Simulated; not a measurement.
The starting structures come from a database of crystals and need not be the phases stable at ambient conditions.

 Where the default PAW files enter, the runs use the earlier of the program's two default sets.

## Evanescent states of BaHf(BO3)2 (R3c, not sure to be the ambient phase, 20 atoms a cell, 13.4 Å³ an atom, -4 GPa at this level) along the normal of (001)

These are PBEsol (plane waves, PAW) values and carry that method's errors.

No gap correction and no spin-orbit coupling.

Energies count from the valence-band top; κ is the least over a 12×12 mesh across the current.

```tsv
E (eV)	κ (1/Å)	where
0.11	0.374	off Γ
0.33	0.494	Γ
0.55	0.505	Γ
0.77	0.506	Γ
0.99	0.504	Γ
1.21	___	Γ
1.43	___	Γ
1.65	___	Γ
1.87	___	Γ
2.09	___	Γ
2.31	___	Γ
2.53	___	Γ
2.75	___	Γ
2.97	___	Γ
3.19	___	Γ
3.41	___	Γ
3.63	0.328	Γ
3.85	0.298	Γ
4.07	0.263	Γ
4.29	0.220	Γ
4.51	0.163	Γ
```

Problem. Complete the blanks.

Solution. 
- 1.21, κ (1/Å): 0.498
- 1.43, κ (1/Å): 0.491
- 1.65, κ (1/Å): 0.482
- 1.87, κ (1/Å): 0.471
- 2.09, κ (1/Å): 0.460
- 2.31, κ (1/Å): 0.447
- 2.53, κ (1/Å): 0.432
- 2.75, κ (1/Å): 0.415
- 2.97, κ (1/Å): 0.397
- 3.19, κ (1/Å): 0.377
- 3.41, κ (1/Å): 0.354
